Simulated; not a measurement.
The reference is Mn$_{3}$Sn (space group P6_3/mmc, No. 194; a = 5.367 Å, c = 4.246 Å; ferromagnetic).

All numbers come from PBEsol, no SOC.

For the base:

| Quantity | Result |
|---|---|
| Largest site moment | 1.6 μB |
| Volume per atom | 13.24 Å³ |

Modification: cell and atoms relaxed at P = 15 GPa.

Task: How does this affect the largest site moment, volume per atom and enthalpy?

Result: The largest site moment shrinks by 0.2 μB (1.6 μB → 1.4 μB); the volume per atom shrinks by 0.95 Å³ to 12.28 Å³; the enthalpy H = E + PV relative to the base's energy amounts to +1.19 eV/atom.

Only collinear ferromagnetic order was run. Real Mn$_{3}$Sn is a noncollinear (triangular) antiferromagnet with larger Mn moments and a larger cell, so these moments and volumes belong to the ferromagnetic model state. Relaxations keep the symmetry of their start, so a distortion to a lower symmetry or another phase is not found. So far from ambient conditions the real material may have changed phase.
